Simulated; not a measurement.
Consider a 20-atom cell of Bi2(Te,Se)3 started in the tetradymite structure, site fractions Te 0.750, Se 0.250, short-range order -0.11 in the first shell of the mixed sites (0 is random, a negative value favours unlike neighbours), space group P1 at the end. Its start:

```xyz
20
Lattice="8.7350 0.0000 0.0000 -4.3675 7.5647 0.0000 0.0000 -2.5216 10.0583" Properties=species:S:1:pos:R:3 pbc="T T T"
Bi     0.0000     2.5216     2.0117
Bi    -2.1837     6.3039     2.0117
Bi     4.3675     2.5216     2.0117
Bi     2.1838     6.3039     2.0117
Bi     0.0000     2.5216     8.0467
Bi     2.1837    -1.2608     8.0467
Bi     4.3675     2.5216     8.0467
Bi     6.5512    -1.2608     8.0467
Te     4.3675     5.0432    10.0583
Te     6.5512     3.7824     0.0000
Te     4.3675     0.0000     0.0000
Te     2.1837     3.7824     0.0000
Te     0.0000     0.0000     6.3669
Te    -2.1837     3.7824     6.3669
Se     4.3675     0.0000     6.3669
Te     2.1838     3.7824     6.3669
Se     0.0000     5.0432     3.6914
Te     2.1838     1.2608     3.6914
Te     4.3675     5.0432     3.6914
Se     6.5512     1.2608     3.6914
```

The mixing enthalpy is taken against the end members in the tetradymite type, relaxed in the same cell and mesh.

Computed with PBE+D3(BJ) (plane waves to 420 eV, PAW). No spin–orbit coupling; with elements this heavy it can move edges by tenths of an eV. Its k-point mesh 3×3×3, Fermi–Dirac width 0.01 eV.

```tsv
end member	weight	volume per atom (Å³)	PBE gap (eV)
Bi2Te3	0.750	33.77	0.29
Bi2Se3	0.250	28.20	0.18
```

**Question.** Predict the alloy's volume, bond lengths, mixing enthalpy and gap.

**Answer.** 
| Property | Result |
|---|---|
| volume per atom | 32.43 Å³ |
| Bi–Te bonds | 3.168 Å on average, from 3.044 to 3.274 (39) |
| Bi–Se bonds | 2.896 Å on average, from 2.886 to 2.907 (9) |
| mixing enthalpy per site of the mixed sublattice | 27 meV |
| departure of the mean lattice parameter from Vegard's line | under 0.15 %, inside the noise of the relaxations |
| PBE gap over the mesh and listed points off it | 0.20 eV |
